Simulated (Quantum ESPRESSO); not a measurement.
Output of a Quantum ESPRESSO run (abridged):

```
     file Ba.pbe-spn-rrkjus_psl.1.0.0.UPF: wavefunction(s)  5S 6S renormalized
     G-vector sticks info
     --------------------
     sticks:   dense  smooth     PW     G-vecs:    dense   smooth      PW
     Sum        1411     941    283                33837    18533    3055

     bravais-lattice index     =            3
     lattice parameter (alat)  =       9.6752  a.u.
     unit-cell volume          =     452.8460 (a.u.)^3
     number of atoms/cell      =            1
     number of atomic types    =            1
     number of electrons       =        10.00
     number of Kohn-Sham states=            9
     kinetic-energy cutoff     =      45.0000  Ry
     charge density cutoff     =     270.0000  Ry
     scf convergence threshold =      1.0E-09
     mixing beta               =       0.4000
     number of iterations used =            8  plain     mixing
     Exchange-correlation= PBE
                           (   1   4   3   4   0   0   0)

     crystal axes: (cart. coord. in units of alat)
               a(1) = (   0.500000   0.500000   0.500000 )
               a(2) = (  -0.500000   0.500000   0.500000 )
               a(3) = (  -0.500000  -0.500000   0.500000 )

     reciprocal axes: (cart. coord. in units 2 pi/alat)
               b(1) = (  1.000000  0.000000  1.000000 )
               b(2) = ( -1.000000  1.000000  0.000000 )
               b(3) = (  0.000000 -1.000000  1.000000 )

     ./Ba.pbe-spn-rrkjus_psl.1.0.0.UPF
     Pseudo is Ultrasoft + core correction, Zval = 10.0
     Using radial grid of 1251 points,  7 beta functions with:
     Q(r) pseudized with 0 coefficients

     atomic species   valence    mass     pseudopotential
     Ba               10.00   137.32700     Ba( 1.00)

     48 Sym. Ops., with inversion, found

   Cartesian axes

     site n.     atom                  positions (alat units)
         1        Ba     tau(   1) = (   0.0000000   0.0000000   0.0000000  )

     number of k points=    72  Fermi-Dirac smearing, width (Ry)=  0.0037
                       cart. coord. in units 2pi/alat
        k(    1) = (   0.0000000   0.0000000   0.0000000), wk =   0.0011574
        k(    2) = (   0.0000000  -0.0833333   0.0833333), wk =   0.0138889
        k(    3) = (   0.0000000  -0.1666667   0.1666667), wk =   0.0138889
   [... 69 lines left out ...]

     Dense  grid:    33837 G-vectors     FFT dimensions: (  45,  45,  45)

     Smooth grid:    18533 G-vectors     FFT dimensions: (  36,  36,  36)

     Initial potential from superposition of free atoms

     starting charge       9.9834, renormalised to      10.0000

     Self-consistent Calculation

     iteration #  1     ecut=    45.00 Ry     beta= 0.40
     Davidson diagonalization with overlap
     ethr =  1.00E-02,  avg # of iterations =  7.2

     Threshold (ethr) on eigenvalues was too large:
     Diagonalizing with lowered threshold

     Davidson diagonalization with overlap
     ethr =  7.54E-06,  avg # of iterations =  9.5

     total energy              =     -62.74259419 Ry
     estimated scf accuracy    <       0.00072322 Ry

     iteration #  2     ecut=    45.00 Ry     beta= 0.40
     Davidson diagonalization with overlap
     ethr =  7.23E-06,  avg # of iterations =  1.0

     total energy              =     -62.74279457 Ry
     estimated scf accuracy    <       0.00028027 Ry

     iteration #  3     ecut=    45.00 Ry     beta= 0.40
     Davidson diagonalization with overlap
     ethr =  2.80E-06,  avg # of iterations =  2.1

     total energy              =     -62.74282206 Ry
     estimated scf accuracy    <       0.00000329 Ry

   [... 2 blocks of this kind left out ...]

     iteration #  6     ecut=    45.00 Ry     beta= 0.40
     Davidson diagonalization with overlap
     ethr =  1.95E-10,  avg # of iterations =  2.4

     total energy              =     -62.74282332 Ry
     estimated scf accuracy    <          2.1E-09 Ry

     iteration #  7     ecut=    45.00 Ry     beta= 0.40
     Davidson diagonalization with overlap
     ethr =  2.05E-11,  avg # of iterations =  2.4

     End of self-consistent calculation

          k = 0.0000 0.0000 0.0000 (  2315 PWs)   bands (ev):

   -23.6025  -8.5812  -8.5812  -8.5812   2.6830   7.1556   7.1556   7.1556
     8.4754

          k = 0.0000-0.0833 0.0833 (  2295 PWs)   bands (ev):

   -23.6004  -8.6078  -8.5896  -8.5814   2.8034   7.0557   7.1003   7.2768
     8.3163

   [... 70 blocks of this kind left out ...]

     the Fermi energy is     5.3919 ev

!    total energy              =     -62.74282332 Ry
     estimated scf accuracy    <          1.7E-10 Ry
     smearing contrib. (-TS)   =      -0.00076159 Ry
     internal energy E=F+TS    =     -62.74206173 Ry

     The total energy is F=E-TS. E is the sum of the following terms:
     one-electron contribution =     -14.04520425 Ry
     hartree contribution      =       9.05378622 Ry
     xc contribution           =     -20.13662469 Ry
     ewald contribution        =     -37.61401900 Ry

     convergence has been achieved in   7 iterations

     Forces acting on atoms (cartesian axes, Ry/au):

     atom    1 type  1   force =     0.00000000    0.00000000    0.00000000

     Total force =     0.000000     Total SCF correction =     0.000000

          total   stress  (Ry/bohr**3)                   (kbar)     P=       -4.46
  -0.00003034  -0.00000000   0.00000000           -4.46       -0.00        0.00
  -0.00000000  -0.00003034  -0.00000000           -0.00       -4.46       -0.00
   0.00000000  -0.00000000  -0.00003034            0.00       -0.00       -4.46

   JOB DONE.
```

Question: What input produced this log?

Answer: Other spellings and defaults could give the same log, and not every line can be read from it. The input that was run (DFT, PBE, plane waves, PSlibrary ultrasoft (PBE) pseudopotentials):

```fortran
&control
  calculation = 'scf'
  prefix = 'run'
  outdir = './out'
  pseudo_dir = './'
  tprnfor = .true.
  tstress = .true.
/
&system
  ibrav = 3
  A = 5.119898000
  nat = 1
  ntyp = 1
  ecutwfc = 45
  ecutrho = 270
  occupations = 'smearing'
  smearing = 'fermi-dirac'
  degauss = 0.0036749
/
&electrons
  conv_thr = 1.0d-9
  mixing_beta = 0.4
/
ATOMIC_SPECIES
Ba   137.3270  Ba.pbe-spn-rrkjus_psl.1.0.0.UPF
ATOMIC_POSITIONS angstrom
Ba    0.000000000    0.000000000    0.000000000
K_POINTS automatic
12 12 12  0 0 0
```

The starting cell has typed, rounded lattice constants, without a prior relaxation at this level. Its lattice was rescaled by a random factor within 2.5 % of one.
